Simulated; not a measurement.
A 53-atom cell of Mo vacancy + Os on the Mo site in bcc Mo, charge 0, off equilibrium (a step of a relaxation). All values below come from PBE, PAW (plane waves to 420 eV). 4×4×4 shifted k-points, no spin polarisation. The relaxation began from host sites. No random moves were made, so the site's symmetry is held.

```
53
Lattice="9.482 0.000 0.000 0.000 9.482 0.000 0.000 0.000 9.482" Properties=species:S:1:pos:R:3 pbc="T T T"
Os     1.580     1.580     1.580
Mo     0.000     0.000     3.161
Mo     1.580     1.580     4.741
Mo     0.000     0.000     6.322
Mo     1.580     1.580     7.902
Mo     0.000     3.161     0.000
Mo     1.580     4.741     1.580
Mo     0.000     3.161     3.161
Mo     1.580     4.741     4.741
Mo     0.000     3.161     6.322
Mo     1.580     4.741     7.902
Mo     0.000     6.322     0.000
Mo     1.580     7.902     1.580
Mo     0.000     6.322     3.161
Mo     1.580     7.902     4.741
Mo     0.000     6.322     6.322
Mo     1.580     7.902     7.902
Mo     3.161     0.000     0.000
Mo     4.741     1.580     1.580
Mo     3.161     0.000     3.161
Mo     4.741     1.580     4.741
Mo     3.161     0.000     6.322
Mo     4.741     1.580     7.902
Mo     3.161     3.161     0.000
Mo     4.741     4.741     1.580
Mo     3.161     3.161     3.161
Mo     4.741     4.741     4.741
Mo     3.161     3.161     6.322
Mo     4.741     4.741     7.902
Mo     3.161     6.322     0.000
Mo     4.741     7.902     1.580
Mo     3.161     6.322     3.161
Mo     4.741     7.902     4.741
Mo     3.161     6.322     6.322
Mo     4.741     7.902     7.902
Mo     6.322     0.000     0.000
Mo     7.902     1.580     1.580
Mo     6.322     0.000     3.161
Mo     7.902     1.580     4.741
Mo     6.322     0.000     6.322
Mo     7.902     1.580     7.902
Mo     6.322     3.161     0.000
Mo     7.902     4.741     1.580
Mo     6.322     3.161     3.161
Mo     7.902     4.741     4.741
Mo     6.322     3.161     6.322
Mo     7.902     4.741     7.902
Mo     6.322     6.322     0.000
Mo     7.902     7.902     1.580
Mo     6.322     6.322     3.161
Mo     7.902     7.902     4.741
Mo     6.322     6.322     6.322
Mo     7.902     7.902     7.902
```

Task: Which atoms (counted from 1) feel the largest forces, and how much energy is released by the end of this relaxation?

Result: 
```tsv
atom	Fx	Fy	Fz	size (eV/Å)
Mo2	-0.02	-0.02	-0.50	0.50
Mo6	-0.02	-0.50	-0.02	0.50
Mo18	-0.50	-0.02	-0.02	0.50
```
Relaxation lowers the energy by 0.086 eV.
